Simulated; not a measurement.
# Tl3VSe4, response to strain

Consider Tl3VSe4 (space group I-43m, No. 217; a = 7.660 Å; a cell from a computed database, its experimental status unchecked). Axes: x, y, z lie along the cube axes.

Strains are applied to the cell and any free atomic positions relax; under biaxial strain the out-of-plane vector relaxes too.

Level of theory: PBEsol, spin-orbit coupling left out.

Notes on the quantities. energy relative to the base: free energy F.

```tsv
case	band gap	space group	energy relative to the base
base	1.52 eV	I-43m (No. 217)	0 meV/atom
biaxial strain −0.68 %, plane normal [001], relaxed out of plane	1.48 eV	I-42m (No. 121)	+0.5 meV/atom
biaxial strain −1.10 %, plane normal [111], relaxed out of plane	[?]	R3m (No. 160)	+0.4 meV/atom
isotropic strain −0.86 %	1.46 eV	I-43m (No. 217)	[?]
uniaxial strain ε_xx = −4.26 %	[?]	I-42m (No. 121)	+9.1 meV/atom
```

Problem. Fill in the withheld entries from the trend.

Solution. 
- biaxial strain −1.10 %, plane normal [111], relaxed out of plane, band gap: 1.45 eV
- isotropic strain −0.86 %, energy relative to the base: +1.6 meV/atom
- uniaxial strain ε_xx = −4.26 %, band gap: 1.31 eV

Spin-orbit coupling, missing from the scalar runs, can matter with Tl. Whether these cells are dynamically stable was not tested. Starting moments died away, wholly or in part, for the base; another magnetic solution may exist. All final runs are without spin polarisation.
